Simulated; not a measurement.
**The (111) surface of silicon (F on every top atom; a constructed slab, bottom: 1 F on 1 bottom sites)**

The numbers are results of PBE (plane waves to 420 eV, PAW), not measurements.

Slab: 10 atoms, F2Si8, 13.6 Å thick at the start with caps and adatoms (thin: gaps and levels are the slab's own); k 6x6x1, smearing 0.025 eV, dipole-corrected; 2 atoms held, the rest relaxed; held to the start's symmetry, so lower structures may exist; no spin, no spin-orbit, no U.

```json
{
  "gap_of_the_slab_on_its_k_mesh": "0.81 eV",
  "highest_filled_level_below_the_top_vacuum_level": "6.52 eV",
  "cost": "about 50 core-seconds (a rough figure)"
}
```
